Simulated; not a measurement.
An armchair WSe2 nanoribbon, N = 10, bare edges, off equilibrium:

```yaml
crystal:
  lattice:
    - [26.00000, 0.00000, 0.00000]
    - [0.00000, 14.50000, 0.00000]
    - [0.00000, 0.00000, 5.75041]
  atoms:
    - { symbol: Se, position: [0.21269, 0.38690, 0.66667] }
    - { symbol: W, position: [0.21269, 0.50000, 0.33333] }
    - { symbol: Se, position: [0.21269, 0.61310, 0.66667] }
    - { symbol: Se, position: [0.27654, 0.38690, 0.16667] }
    - { symbol: W, position: [0.27654, 0.50000, 0.83333] }
    - { symbol: Se, position: [0.27654, 0.61310, 0.16667] }
    - { symbol: Se, position: [0.34038, 0.38690, 0.66667] }
    - { symbol: W, position: [0.34038, 0.50000, 0.33333] }
    - { symbol: Se, position: [0.34038, 0.61310, 0.66667] }
    - { symbol: Se, position: [0.40423, 0.38690, 0.16667] }
    - { symbol: W, position: [0.40423, 0.50000, 0.83333] }
    - { symbol: Se, position: [0.40423, 0.61310, 0.16667] }
    - { symbol: Se, position: [0.46808, 0.38690, 0.66667] }
    - { symbol: W, position: [0.46808, 0.50000, 0.33333] }
    - { symbol: Se, position: [0.46808, 0.61310, 0.66667] }
    - { symbol: Se, position: [0.53192, 0.38690, 0.16667] }
    - { symbol: W, position: [0.53192, 0.50000, 0.83333] }
    - { symbol: Se, position: [0.53192, 0.61310, 0.16667] }
    - { symbol: Se, position: [0.59577, 0.38690, 0.66667] }
    - { symbol: W, position: [0.59577, 0.50000, 0.33333] }
    - { symbol: Se, position: [0.59577, 0.61310, 0.66667] }
    - { symbol: Se, position: [0.65962, 0.38690, 0.16667] }
    - { symbol: W, position: [0.65962, 0.50000, 0.83333] }
    - { symbol: Se, position: [0.65962, 0.61310, 0.16667] }
    - { symbol: Se, position: [0.72346, 0.38690, 0.66667] }
    - { symbol: W, position: [0.72346, 0.50000, 0.33333] }
    - { symbol: Se, position: [0.72346, 0.61310, 0.66667] }
    - { symbol: Se, position: [0.78731, 0.38690, 0.16667] }
    - { symbol: W, position: [0.78731, 0.50000, 0.83333] }
    - { symbol: Se, position: [0.78731, 0.61310, 0.16667] }
```

Calculation: PBE (plane waves to 420 eV, PAW). Mesh 1×1×6. No spin polarisation, so a magnetic state wasn't tested. Periodic along z alone, with about 11 Å of vacuum beside it. A hypothetical model, cut from the flat sheet. Values not marked SOC lack spin–orbit coupling. Fermi–Dirac width 0.02 eV.

Question: What forces act on the atoms (eV/Å, in the order given)?

Answer: 
```tsv
atom	Fx	Fy	Fz
Se1	-0.754	0.119	-0.784
W2	1.973	0.000	1.385
Se3	-0.754	-0.119	-0.784
Se4	-0.542	-0.544	-0.163
W5	-0.060	0.000	0.641
Se6	-0.542	0.544	-0.163
Se7	0.014	-0.674	0.001
W8	0.186	0.000	-0.147
Se9	0.014	0.674	0.001
Se10	-0.044	-0.711	0.031
W11	0.099	0.000	-0.084
Se12	-0.044	0.711	0.031
Se13	0.004	-0.697	0.004
W14	-0.086	0.000	0.025
Se15	0.004	0.697	0.004
Se16	-0.004	-0.697	0.004
W17	0.086	0.000	0.025
Se18	-0.004	0.697	0.004
Se19	0.044	-0.711	0.031
W20	-0.099	0.000	-0.084
Se21	0.044	0.711	0.031
Se22	-0.014	-0.674	0.001
W23	-0.186	0.000	-0.147
Se24	-0.014	0.674	0.001
Se25	0.542	-0.544	-0.163
W26	0.060	0.000	0.641
Se27	0.542	0.544	-0.163
Se28	0.754	0.119	-0.784
W29	-1.973	0.000	1.385
Se30	0.754	-0.119	-0.784
```
